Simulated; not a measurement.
Defect: interstitial Cu in BeSe (F-43m), charge state +1. Method: PBE, PAW (plane waves to 420 eV).

64-site cell at the relaxed PBE lattice, the Γ point alone, smearing 0.01 eV, spin-restricted, no finite-size correction. Energies are static. The charge state is imposed; whether it is stable for some Fermi level was not computed. Sites that were not tried may lie lower.

Barriers: single points on a 2×2×2 k-point mesh shifted by half a step at the bands' geometries.

The step: Cu moves alone to another site. Atoms about the jump, Cartesian Å from the middle of the jump, before and after:

```csv
atom,x0,y0,z0,x1,y1,z1
Cu1,0.65,0.65,-0.65,-0.65,-0.65,0.65
Se2,0.65,0.65,1.98,0.71,0.72,2.01
Se3,0.65,-1.98,-0.64,0.72,-2.01,-0.72
Se4,-1.98,0.65,-0.64,-2.01,0.72,-0.71
Be5,2.00,-0.70,0.71,2.00,-0.64,0.65
Be6,-0.71,2.00,0.71,-0.65,2.00,0.65
Be7,-0.71,-0.70,-1.99,-0.64,-0.64,-1.99
Se8,-1.95,-1.94,1.95,-2.01,-2.01,2.01
Be9,-0.67,-0.67,3.26,-0.65,-0.64,3.29
Be10,-0.67,-3.25,0.68,-0.65,-3.28,0.65
Be11,-3.26,-0.67,0.67,-3.29,-0.64,0.65
Se12,3.28,0.65,-0.64,3.24,0.66,-0.65
Se13,0.65,3.28,-0.64,0.65,3.24,-0.65
Se14,0.65,0.65,-3.27,0.65,0.66,-3.24
Be15,2.00,2.00,-2.00,1.95,1.95,-1.94
```

Problem. Give the saddle-point geometry and the barrier.

Solution. 
```
atom      x      y      z
----  -----  -----  -----
Cu1   -0.22  -0.22   0.23
Se2    0.70   0.72   2.11
Se3    0.70  -2.09  -0.71
Se4   -2.10   0.71  -0.70
Be5    2.03  -0.67   0.68
Be6   -0.68   2.05   0.69
Be7   -0.68  -0.68  -2.03
Se8   -1.92  -1.91   1.93
Be9   -0.66  -0.64   3.30
Be10  -0.66  -3.29   0.66
Be11  -3.30  -0.64   0.66
Se12   3.23   0.65  -0.64
Se13   0.64   3.24  -0.64
Se14   0.64   0.65  -3.23
Be15   1.93   1.94  -1.93
```
It lies 0.36 eV above the start and 0.12 eV above the end. The check of the saddle point's order was inconclusive, and it lies on a symmetry element of the cell, where a band can be held.
